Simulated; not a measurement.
## Al vacancy + Cr on the Al site (V_Al+Cr_Al) (fcc Al host)

These are PBE, PAW (plane waves to 420 eV) values and carry that method's errors. Cell and caveats: 108-site cell; 4×4×4 shifted k-points; start: the Al site; Al 2.86 Å away; no Hubbard U; energies good to tenths of an eV; the relaxation kept the symmetry of the starting site; relaxed from one start, so a lower configuration may exist.

Neighbours after relaxation, in Å: of the emptied site: Al 2.70, Al 2.70, Al 2.70, Al 2.70, Al 2.79, Al 2.79, Al 2.79, Al 2.79 (the shell may go on); of the Cr atom: Al 2.70, Al 2.73, Al 2.73, Al 2.73, Al 2.73, Al 2.77, Al 2.77, Al 2.77 (the shell may go on).

Formation energies E_f are those of the neutral cell. Chemical conditions: host crystal and elements as references (Δμ(Al) = 0.00 eV, Δμ(Cr) = 0.00 eV; Cr taken from its element, since no compound that bounds it was computed at this level; only phases computed here count, gases as isolated molecules at 0 K). Reference phases: Al: fcc Al, Cr: bcc Cr, antiferromagnetic.

The name describes the start; the neighbours show where the atoms ended.

| charge | moment (μB) | point group | largest move off a lattice site (Å) | E_f, host crystal and elements as references (eV) |
|---|---|---|---|---|
| 0 | 2.0 | C2v | 0.18 | 0.45 |

Point groups are those of the whole cell at tolerances of 0.03 and 0.1 Å ("near" where only the looser one holds); none is given for unsettled states.

Starting moments that weren't kept: charge 0 began with 4 μB and ended with 2.0.

All states together cost roughly 2.8 core-hours.
